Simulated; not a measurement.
**One Al atom replaced by Sc at boundaries of Al (fcc)**

The numbers are results of PBE (plane waves to 420 eV, PAW), not measurements.

One solute atom a bicrystal cell (high coverage), four sites at or near a boundary against the site farthest from both (only 3.8 to 4.7 Å away); the lowest of the four is given, negative where the solute is drawn in.

No spin-orbit coupling.

| boundary | segregation energy (eV) |
|---|---|
| Σ17 (223) [1-10] symmetric tilt | … |
| Σ9 (221) [1-10] symmetric tilt | -0.40 |
| Σ5 (310) [001] symmetric tilt | -0.42 |
| Σ11 (113) [1-10] symmetric tilt | -0.13 |

Fill in the missing entry.


- Σ17 (223) [1-10] symmetric tilt, segregation energy (eV): -0.16
